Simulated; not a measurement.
**Effect of tensor shear ε_xz = +0.67 % on TiO2**

Start from TiO2 in the anatase structure (space group I4_1/amd, No. 141; a = 3.770 Å, c = 9.552 Å). Axes: x, y, z lie along a, b, c of the conventional cell.

Perturbation: tensor shear ε_xz = +0.67 % (engineering shear γ = 0.0134); the atoms relax in the strained cell.

The values are results of PBEsol, no spin-orbit coupling, not measurements. Settings: 12×12×12 k-points, 0.05 eV Fermi–Dirac smearing.

| quantity | base | changed | shift |
|---|---|---|---|
| volume per atom | 11.31 Å³ | 11.31 Å³ | 0.00 Å³ |
| space group | I4_1/amd (No. 141) | C2/m (No. 12) | – |
| shortest interatomic distance | 192.8 pm | 192.6 pm | -0.2 pm |
| energy relative to the base (free energy F) | 0 meV/atom | +0.3 meV/atom | +0.3 meV/atom |
| pressure (mean of the normal stresses, compression positive) | 0.00 GPa | -0.02 GPa | -0.02 GPa |
| band gap | 2.11 eV | 2.11 eV | 0.00 eV |
| gap character | – | indirect, L₂–Γ (13 % along) → Γ | – |
| smallest direct gap | 2.44 eV | 2.44 eV | 0.00 eV |
| largest internal atomic displacement | – | 0.019 Å | – |
| stress (xx, yy, zz, yz, xz, xy; compression positive) | – | (0.00, -0.05, 0.00, 0.00, -0.63, 0.00) GPa | – |

Final structure:

```
CELL_PARAMETERS angstrom
     -1.85290     1.88489     4.76321
      1.91689    -1.88489     4.78847
      1.85290     1.88489    -4.76321
ATOMIC_POSITIONS crystal
  Ti 0.74999 0.25427 0.50428
  Ti 0.00001 0.99573 0.99572
  O  0.54250 0.03758 0.49507
  O  0.79250 0.79478 0.00228
  O  0.20750 0.21242 0.00493
  O  0.95750 0.45522 0.49772
```

No phonon test of stability was made. The final runs are not spin-polarised. k-point labels follow each cell's own Brillouin zone.
